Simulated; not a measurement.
The reference is Rh in the fcc (Cu type) structure (space group Fm-3m, No. 225; a = 3.8320 Å; relaxed with 0.1 eV smearing). Axes: x, y, z lie along the cube axes.

Method: DFT with PBE, PAW potentials and a 420 eV plane-wave cutoff, scalar-relativistic without spin-orbit coupling.

Strains are applied to the cell and any free atomic positions relax.

One change was made to it. Results:

| quantity | base | after |
|---|---|---|
| pressure (mean of the normal stresses, compression positive) | 0.0 GPa | 0.4 GPa |
| shortest interatomic distance | 2.710 Å | 2.663 Å |
| energy relative to the base (free energy F) | 0 meV/atom | +9.3 meV/atom |

Problem. Name the change that was made.
(A) tensor shear ε_xy = +2.00 %
(B) tensor shear ε_xy = +1.14 %
(C) tensor shear ε_xy = +1.71 %
(D) tensor shear ε_xy = +0.57 %
(E) tensor shear ε_xy = +0.29 %

Solution. C, tensor shear ε_xy = +1.71 %. For comparison, the energy relative to the base in the other runs: tensor shear ε_xy = +0.29 % gives +0.3 meV/atom; tensor shear ε_xy = +1.14 % gives +4.1 meV/atom; tensor shear ε_xy = +2.00 % gives +13 meV/atom; tensor shear ε_xy = +0.57 % gives +1.0 meV/atom.

Whether these cells are dynamically stable was not tested. All final runs are without spin polarisation.
